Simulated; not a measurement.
Ca: response to strain

Start from Ca in the fcc (Cu type) structure (space group Fm-3m, No. 225; a = 5.4558 Å; relaxed with 0.1 eV smearing). Axes: x, y, z lie along the cube axes.

Strains are applied to the cell and any free atomic positions relax.

All numbers come from PBEsol (plane waves to 420 eV, PAW, no spin-orbit coupling).

Candidates:
(a) uniaxial strain ε_zz = −2.00 %
(b) uniaxial strain ε_zz = +0.50 %
(c) uniaxial strain ε_zz = −2.50 %
(d) uniaxial strain ε_zz = −3.00 %

Notes on the quantities. energy relative to the base: free energy F.

Question: Order them by energy relative to the base, lowest first.

Answer: (b) uniaxial strain ε_zz = +0.50 % (+0.1 meV/atom), (a) uniaxial strain ε_zz = −2.00 % (+1.2 meV/atom), (c) uniaxial strain ε_zz = −2.50 % (+1.9 meV/atom), (d) uniaxial strain ε_zz = −3.00 % (+2.7 meV/atom)

No phonon test of stability was made.

The program is an electronic-structure code.
